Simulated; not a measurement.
Model: Si(100) 2x1 dimer surface, one row of 4 dimers, 5 layers, bottom layer H-capped and fixed, every top atom capped by H; cell 7.7 x 15.3 Å; two neighbouring H replaced by OH; about 5 Å thick over the host's atoms, 24 atoms held; the lower dihydride is canted and the layers over it are shifted sideways by a few tenths of an Å, alike in all states. Level of theory: PBE-D3(BJ) (plane waves to 420 eV, PAW). k mesh 2 x 1 x 1. The slab states were run without spin polarisation. No spin-orbit coupling. Slab thickness, cell and mesh are as stated and are not converged limits. Energies are static: no zero-point or thermal part. Each state was relaxed from one prepared geometry.

One TMI a cell is brought to Si(100)-2x1:H with two OH. Relaxed result near the molecule:

```
atom    x (Å)   y (Å)   z (Å)
------  -----  ------  ------
H(30)   8.812   4.443   9.010
H(31)   4.612   4.452   9.013
H(60)   8.812  12.161   9.018
H(61)   4.607  12.149   9.017
O(62)   4.273   8.283   9.223
H(63)   3.379   8.237   9.642
O(64)   9.189   8.264   9.221
H(65)   8.366   7.908   9.617
In(a0)  5.958   8.403  10.906
C(a1)   4.504   8.236  12.524
H(a2)   3.909   7.321  12.407
H(a3)   5.008   8.190  13.498
H(a4)   3.830   9.103  12.532
C(a5)   6.824  10.303  10.261
H(a6)   6.214  11.144  10.613
H(a7)   7.848  10.424  10.635
H(a8)   6.862  10.337   9.163
C(a9)   6.885   6.492  10.251
H(a10)  7.851   6.239  10.709
H(a11)  6.170   5.721  10.566
H(a12)  6.983   6.404   9.158
```

Problem. What is the adsorption energy against the free TMI and the slab before, and how much of it is dispersion?

Solution. -0.84 eV (negative: bound); the D3 term gives -0.60 eV of it. Bonds to the surface: O(62)-In(a0) 2.38 Å.

Here TMI is trimethylindium.
